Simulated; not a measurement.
Results of r²SCAN (plane waves, PAW) for zinc-blende ZnO (metastable phase).

Run with plane-wave cutoff 560 eV, 12×12×12 k mesh, Fermi–Dirac smearing 0.01 eV, scalar-relativistic PAW data made under PBE.

The direct gap at Γ against volume; x = 100 ln(V/11.795 Å³). One gap is withheld.

```
V (Å³/atom)      x  gap (eV)
-----------  -----  --------
11.087       -6.19     1.215
11.323       -4.08     1.186
11.559       -2.02     1.158
11.795        0.00     1.129
12.031        1.98     1.101
12.267        3.92     1.072
12.503        5.83         ?
```

Q: Fit a straight line to the rows shown, give the volume deformation potential and predict the withheld gap.

A: Means of the 6 rows: x̄ = -1.065, ȳ = 1.1435 eV. Σ(x − x̄)(y − ȳ) = -1.0097 and Σ(x − x̄)² = 71.524, so the slope is -0.0141 eV per unit of x, and dE_g/d ln V = -1.4 eV. At x = 5.83: 1.1435 + (-0.0141) × (5.83 − (-1.065)) = 1.046 eV. The run gives 1.044 eV, 0.002 eV below the line.

Measured, for comparison: band gap 3.27 eV (temperature not stated, not corrected to a static lattice, thin film (phase not grown in bulk); the source names no primary; as tabulated in Aras and Kılıç (2014), arXiv:1312.4272). Computed (rounded) less measured: band gap -2.14 eV.
